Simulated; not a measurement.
Starting geometry of a relaxation of a model of amorphous Si25O50H2 on monolayer 1H MoS2 (0001), as a relaxation without the moments of this run left it. It is a model cell: composition and starting density were chosen by hand.

```yaml
crystal:
  lattice:
    - [9.55396, 0.00000, 0.00000]
    - [0.00000, 11.03196, 0.00000]
    - [0.00000, 0.00000, 19.13099]
  atoms:
    - { symbol: Mo, position: [0.96538, 0.17350, 0.09547] }
    - { symbol: Mo, position: [0.13114, 0.42474, 0.09481] }
    - { symbol: Mo, position: [0.96773, 0.67621, 0.09467] }
    - { symbol: Mo, position: [0.13249, 0.92428, 0.09528] }
    - { symbol: Mo, position: [0.29847, 0.17451, 0.09456] }
    - { symbol: Mo, position: [0.46542, 0.42457, 0.09494] }
    - { symbol: Mo, position: [0.29912, 0.67424, 0.09512] }
    - { symbol: Mo, position: [0.46540, 0.92470, 0.09482] }
    - { symbol: Mo, position: [0.63174, 0.17409, 0.09484] }
    - { symbol: Mo, position: [0.79848, 0.42234, 0.09486] }
    - { symbol: Mo, position: [0.63023, 0.67590, 0.09405] }
    - { symbol: Mo, position: [0.79900, 0.92379, 0.09500] }
    - { symbol: S, position: [0.13184, 0.09107, 0.01325] }
    - { symbol: S, position: [0.96490, 0.33936, 0.01459] }
    - { symbol: S, position: [0.13370, 0.59244, 0.01345] }
    - { symbol: S, position: [0.96731, 0.84339, 0.01368] }
    - { symbol: S, position: [0.46504, 0.09148, 0.01295] }
    - { symbol: S, position: [0.29838, 0.34201, 0.01302] }
    - { symbol: S, position: [0.46388, 0.59171, 0.01317] }
    - { symbol: S, position: [0.29889, 0.84170, 0.01306] }
    - { symbol: S, position: [0.79896, 0.09099, 0.01336] }
    - { symbol: S, position: [0.63134, 0.34048, 0.01312] }
    - { symbol: S, position: [0.80000, 0.59174, 0.01462] }
    - { symbol: S, position: [0.63144, 0.84318, 0.01269] }
    - { symbol: S, position: [0.13267, 0.09095, 0.17612] }
    - { symbol: S, position: [0.96494, 0.34121, 0.17714] }
    - { symbol: S, position: [0.13209, 0.59190, 0.17683] }
    - { symbol: S, position: [0.96582, 0.84168, 0.17709] }
    - { symbol: S, position: [0.46496, 0.09183, 0.17624] }
    - { symbol: S, position: [0.29732, 0.34228, 0.17563] }
    - { symbol: S, position: [0.46623, 0.59177, 0.17663] }
    - { symbol: S, position: [0.29948, 0.84119, 0.17667] }
    - { symbol: S, position: [0.79804, 0.09101, 0.17684] }
    - { symbol: S, position: [0.63210, 0.34114, 0.17665] }
    - { symbol: S, position: [0.79851, 0.59226, 0.17512] }
    - { symbol: S, position: [0.63163, 0.84155, 0.17652] }
    - { symbol: Si, position: [0.67406, 0.34556, 0.50188] }
    - { symbol: Si, position: [0.44801, 0.94602, 0.54569] }
    - { symbol: Si, position: [0.94574, 0.18079, 0.52455] }
    - { symbol: Si, position: [0.02871, 0.40914, 0.83158] }
    - { symbol: Si, position: [0.51744, 0.23476, 0.38409] }
    - { symbol: Si, position: [0.86798, 0.50441, 0.70652] }
    - { symbol: Si, position: [0.25510, 0.75348, 0.57651] }
    - { symbol: Si, position: [0.35034, 0.59704, 0.50824] }
    - { symbol: Si, position: [0.57549, 0.75571, 0.45793] }
    - { symbol: Si, position: [0.87874, 0.52231, 0.54767] }
    - { symbol: Si, position: [0.18757, 0.03603, 0.35922] }
    - { symbol: Si, position: [0.13838, 0.39588, 0.47998] }
    - { symbol: Si, position: [0.87988, 0.99248, 0.63770] }
    - { symbol: Si, position: [0.47233, 0.97670, 0.38906] }
    - { symbol: Si, position: [0.07262, 0.92117, 0.76884] }
    - { symbol: Si, position: [0.57553, 0.06507, 0.67658] }
    - { symbol: Si, position: [0.10570, 0.68206, 0.70641] }
    - { symbol: Si, position: [0.37171, 0.02216, 0.79325] }
    - { symbol: Si, position: [0.29959, 0.48849, 0.76642] }
    - { symbol: Si, position: [0.00990, 0.97544, 0.43423] }
    - { symbol: Si, position: [0.27803, 0.28234, 0.36691] }
    - { symbol: Si, position: [0.47088, 0.26994, 0.76246] }
    - { symbol: Si, position: [0.85759, 0.79050, 0.52019] }
    - { symbol: Si, position: [0.82438, 0.60904, 0.89293] }
    - { symbol: Si, position: [0.60196, 0.49876, 0.79883] }
    - { symbol: O, position: [0.74167, 0.03802, 0.68039] }
    - { symbol: O, position: [0.01055, 0.48675, 0.49765] }
    - { symbol: O, position: [0.95999, 0.10342, 0.59686] }
    - { symbol: O, position: [0.48595, 0.62690, 0.45708] }
    - { symbol: O, position: [0.74418, 0.74703, 0.46077] }
    - { symbol: O, position: [0.64670, 0.31007, 0.41755] }
    - { symbol: O, position: [0.28681, 0.45930, 0.50657] }
    - { symbol: O, position: [0.56455, 0.09527, 0.36231] }
    - { symbol: O, position: [0.12436, 0.74085, 0.62894] }
    - { symbol: O, position: [0.37296, 0.22987, 0.43360] }
    - { symbol: O, position: [0.54234, 0.84140, 0.38893] }
    - { symbol: O, position: [0.73328, 0.48680, 0.50714] }
    - { symbol: O, position: [0.44475, 0.55710, 0.79035] }
    - { symbol: O, position: [0.04152, 0.27208, 0.86208] }
    - { symbol: O, position: [0.08843, 0.26352, 0.51182] }
    - { symbol: O, position: [0.94541, 0.63511, 0.71652] }
    - { symbol: O, position: [0.18718, 0.17488, 0.32932] }
    - { symbol: O, position: [0.80865, 0.26647, 0.52985] }
    - { symbol: O, position: [0.20799, 0.01396, 0.76934] }
    - { symbol: O, position: [0.94968, 0.40474, 0.75524] }
    - { symbol: O, position: [0.58122, 0.35166, 0.80784] }
    - { symbol: O, position: [0.37618, 0.64544, 0.58984] }
    - { symbol: O, position: [0.13771, 0.78297, 0.76589] }
    - { symbol: O, position: [0.52058, 0.04255, 0.59743] }
    - { symbol: O, position: [0.90726, 0.08410, 0.46127] }
    - { symbol: O, position: [0.16645, 0.38331, 0.39457] }
    - { symbol: O, position: [0.34715, 0.35838, 0.73241] }
    - { symbol: O, position: [0.16977, 0.02782, 0.44576] }
    - { symbol: O, position: [0.21648, 0.57040, 0.71007] }
    - { symbol: O, position: [0.54196, 0.82510, 0.53163] }
    - { symbol: O, position: [0.40595, 0.16436, 0.81319] }
    - { symbol: O, position: [0.42591, 0.31010, 0.32191] }
    - { symbol: O, position: [0.67202, 0.55518, 0.86905] }
    - { symbol: O, position: [0.85731, 0.74485, 0.88228] }
    - { symbol: O, position: [0.89192, 0.66650, 0.56119] }
    - { symbol: O, position: [0.88095, 0.46005, 0.62554] }
    - { symbol: O, position: [0.48280, 0.98108, 0.73107] }
    - { symbol: O, position: [0.70488, 0.52153, 0.73129] }
    - { symbol: O, position: [0.30239, 0.89558, 0.57993] }
    - { symbol: O, position: [0.98221, 0.84719, 0.47169] }
    - { symbol: O, position: [0.33297, 0.96816, 0.33855] }
    - { symbol: O, position: [0.03281, 0.96904, 0.34691] }
    - { symbol: O, position: [0.97788, 0.94363, 0.83725] }
    - { symbol: O, position: [0.18896, 0.46266, 0.83007] }
    - { symbol: O, position: [0.93952, 0.50167, 0.88181] }
    - { symbol: O, position: [0.82539, 0.89147, 0.58066] }
    - { symbol: O, position: [0.98863, 0.94200, 0.69529] }
    - { symbol: O, position: [0.54990, 0.20715, 0.69634] }
    - { symbol: O, position: [0.43630, 0.00878, 0.46997] }
    - { symbol: O, position: [0.22825, 0.70395, 0.49497] }
    - { symbol: H, position: [0.97216, 0.21148, 0.85009] }
    - { symbol: H, position: [0.92757, 0.86923, 0.85555] }
```

Calculation: PBE, scalar-relativistic without spin-orbit coupling (plane waves to 420 eV, PAW). Sampling: the zone centre alone; Fermi-Dirac width 0.01 eV; collinear spin, started from moments on atoms (at the end a net moment of 0.0 μB, with unpaired spins of both signs, a broken-symmetry state; no other order was tried). The cell is held.

Neighbours within Mo-Mo 3.04 Å, Mo-S 2.67 Å, Mo-Si 2.74 Å, Mo-O 2.42 Å, Mo-H 2.04 Å, S-S 2.46 Å, S-Si 2.53 Å, S-O 2.05 Å, S-H 1.63 Å, Si-Si 2.60 Å, Si-O 1.92 Å, Si-H 1.70 Å, O-O 1.58 Å, O-H 1.16 Å, H-H 0.90 Å count as bonded. Two cations that share two anions don't count as bonded, nor two that share one unless they lie closer than Mo-Mo 2.95 Å, Mo-S 2.60 Å, Mo-Si 2.66 Å, S-S 2.25 Å, S-Si 2.31 Å, Si-Si 2.38 Å.

Task: What does the relaxation do?

Result: The energy falls by 0 meV/atom in 7 steps, and the largest force component goes from 0.69 to 0.026 eV/Å. The run converged. Stress components of up to 1.2 GPa stay. Mean coordination at one set of cut-offs (metal atoms count anions alone where O, N, F or Cl are present; crystal and film together): S 3.04 to 3.04, Si 3.92 to 3.92, O 1.98 to 1.98, H 1.00 to 1.00.

Task: Which 6 atoms move most, and how (Å, apart from the cell's own change and a common shift)?

Result: 
```json
[
 {"atom": "Si37", "dx": "0.04", "dy": "0.01", "dz": "-0.03"},
 {"atom": "Si54", "dx": "0.02", "dy": "-0.03", "dz": "0.03"},
 {"atom": "H112", "dx": "0.02", "dy": "-0.01", "dz": "-0.01"},
 {"atom": "O80", "dx": "0.02", "dy": "0.00", "dz": "-0.02"},
 {"atom": "Si51", "dx": "0.02", "dy": "0.01", "dz": "-0.01"},
 {"atom": "H113", "dx": "0.01", "dy": "0.01", "dz": "-0.01"}
]
```
